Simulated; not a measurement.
The structure below was relaxed with PBE (PAW, no SOC), at pressure 30 GPa.

```xyz
8
Lattice="-3.4935 3.4935 2.6677 3.4935 -3.4935 2.6677 3.4935 3.4935 -2.6677" Properties=species:S:1:pos:R:3 pbc="T T T"
Cd     0.0000     3.4935     1.3339
Cd     0.0000     0.0000     0.0000
Ge     3.4935     0.0000     1.3339
Ge     0.0000     0.0000     2.6677
As     1.7467     1.8207    -0.6669
As     1.7467     1.6728     2.0008
As     5.1662     1.7467     0.6669
As    -1.6728     1.7467     3.3347
```

Problem. Find the space group and the Wyckoff positions.

Solution. Space group I-42d (No. 122); a = b = 6.987 Å, c = 5.335 Å, α = β = γ = 90.00°

```json
[
 {"atom": "Cd", "site": "4a", "symmetry": "-4..", "x": "0.0000", "y": "0.0000", "z": "0.0000"},
 {"atom": "Ge", "site": "4b", "symmetry": "-4..", "x": "0.0000", "y": "0.0000", "z": "0.5000"},
 {"atom": "As", "site": "8d", "symmetry": ".2.", "x": "0.2500", "y": "0.2394", "z": "0.3750"}
]
```

Problem. Describe the coordination.

Solution. The crystal has 16 atoms in its conventional cell. Conventional cell: a = 6.9869 Å, b = 6.9869 Å, c = 5.3355 Å, α = 90.00°, β = 90.00°, γ = 90.00°. Cd has 4 As at 2.610 Å and 4 As at 3.139 Å and 2 Ge at 2.668 Å. Ge has 4 As at 2.509 Å and 4 As at 3.220 Å and 2 Cd at 2.668 Å (no clear gap to further neighbours). As is coordinated by 2 Ge at 2.509 Å and 2 Ge at 3.220 Å and 2 Cd at 2.610 Å and 2 Cd at 3.139 Å and 2 As at 2.672 Å. (Neighbours: up to the widest gap in distance over summed covalent radii, below 1.35, at either atom; far metal-metal contacts left out.)

A case with no gap was solved on a k-mesh chosen for an insulator, which is coarse for it. From pressure 30 GPa on, the axis ratios lie over 15 % from the base's, so the cell there is far from its starting form. Load acts through the strain it causes; cell and atoms are relaxed under it. No phonon test of stability was made. Competing high-pressure phases were not computed. The final runs are not spin-polarised. The cell was made from CdGeAs₂ in the chalcopyrite structure (space group I-42d, No. 122) by this change: pressure 30 GPa.
